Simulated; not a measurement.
Start of a relaxation of La 15R (hchhh) (a stacking that need not occur in nature):

```xyz
15
Lattice="3.7406 0.0000 0.0000 -1.8703 3.2395 0.0000 0.0000 0.0000 45.8127" Properties=species:S:1:pos:R:3 pbc="T T T"
La     0.0000     0.0000     0.0000
La     0.0000     4.3193     3.0542
La     0.0000     2.1596     6.1084
La     0.0000     4.3193     9.1625
La     0.0000     2.1596    12.2167
La     0.0000     4.3193    15.2709
La     0.0000     2.1596    18.3251
La     0.0000     0.0000    21.3793
La     0.0000     2.1596    24.4335
La     0.0000     0.0000    27.4876
La     0.0000     2.1596    30.5418
La     0.0000     0.0000    33.5960
La     0.0000     4.3193    36.6502
La     0.0000     0.0000    39.7044
La     0.0000     4.3193    42.7586
```

These are PBE (plane waves to 420 eV, PAW) values and carry that method's errors. No spin–orbit coupling. Its k-point mesh 27×27×3, Fermi–Dirac width 0.1 eV.

Held fixed: nothing of the cell; free forces relaxed under 0.01 eV/Å.

What does it relax into, and how much energy is released?

The energy falls by 0.024 eV, and the end has space group R-3m, which the start had and the run cannot lower.

```xyz
15
Lattice="3.7750 0.0000 0.0000 -1.8875 3.2692 0.0000 0.0000 0.0000 45.7256" Properties=species:S:1:pos:R:3 pbc="T T T"
La     0.0000     0.0000     0.0331
La     0.0000     4.3590     3.0484
La     0.0000     2.1795     6.0636
La     0.0000     4.3590     9.1359
La     0.0000     2.1795    12.2027
La     0.0000     4.3590    15.2750
La     0.0000     2.1795    18.2902
La     0.0000     0.0000    21.3055
La     0.0000     2.1795    24.3777
La     0.0000     0.0000    27.4446
La     0.0000     2.1795    30.5168
La     0.0000     0.0000    33.5321
La     0.0000     4.3590    36.5473
La     0.0000     0.0000    39.6196
La     0.0000     4.3590    42.6865
```
